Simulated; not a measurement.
Base system: SnO₂ in the rutile structure (space group P4_2/mnm, No. 136; a = 4.8276 Å, c = 3.2382 Å).

The values are results of PBE (PAW; 420 eV plane waves; spin-orbit coupling left out), not measurements.

Before the change:

```
Item                                Value
----------------------------  -----------
Gap between the host's bands      0.68 eV
Gap character                 direct at Γ
```

The change: hole doping at 5.0×10^21 cm⁻³ (0.377 per cell), with a uniform compensating background at fixed cell and a 300 K Fermi–Dirac width.

Problem. How does this affect the Fermi level from band edge?

Solution. The Fermi level relative to the doped band's edge (positive inside the band; to 0.05 eV) comes out as +0.40 eV.

Problem. Predict the new gap between the host's bands.

Solution. The gap between the host's bands goes up by 0.20 eV, from 0.68 eV to 0.88 eV.

Problem. Estimate the effect on the gap character.

Solution. The gap character is still direct at Γ.

Charged cell with a jellium background: band edges are those of the host's band count, energies are not comparable with the neutral cell, and many-body gap narrowing is missing. Whether these cells are dynamically stable was not tested.
